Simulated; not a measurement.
L1₂ (Cu3Au-type) Cu3Au, relaxed (plane waves) with several functionals, some semilocal and some with dispersion added (PBE-D3(BJ) by a correction, rVV10 by nonlocal correlation). Each gives its own volume and its own bulk modulus:

| level | V0 (Å³/atom) | bulk modulus B0 (GPa) | ln V0 | ln B0 |
|---|---|---|---|---|
| LDA | 12.371 | 190.7 | 2.5154 | 5.2507 |
| PBEsol | 12.797 | 170.7 | 2.5492 | 5.1399 |
| PBE-D3(BJ) | 12.859 | 166.2 | 2.5540 | 5.1132 |
| rVV10 | 13.785 | 137.3 | 2.6236 | 4.9222 |
| revPBE | 13.828 | 128.9 | 2.6267 | 4.8590 |
| BLYP | 14.422 | 112.9 | 2.6688 | 4.7265 |

### Question
Fit a straight line to ln B0 against ln V0. What does it predict for PBE-D4, whose volume is 12.971 Å³/atom?

### Answer
With x = ln V0 and y = ln B0: means 2.58962 and 5.00192; Σ(Δx Δy) = -0.05782, Σ(Δx²) = 0.01721, so the slope is -3.36. At x = 2.5627 the line gives y = 5.00192 + (-3.36) × (2.5627 − 2.58962) = 5.0924, or 162.8 GPa. The run with PBE-D4 gives 162.1 GPa, -0.4 % from the line. The rows used scatter about it by up to 3.5 %, while the largest value lies 69 % above the smallest.

The program's density-functional and Hartree–Fock values are scalar-relativistic unless marked +SOC, with PAW data made under PBE.

The program is a quantum-chemistry and plane-wave code.
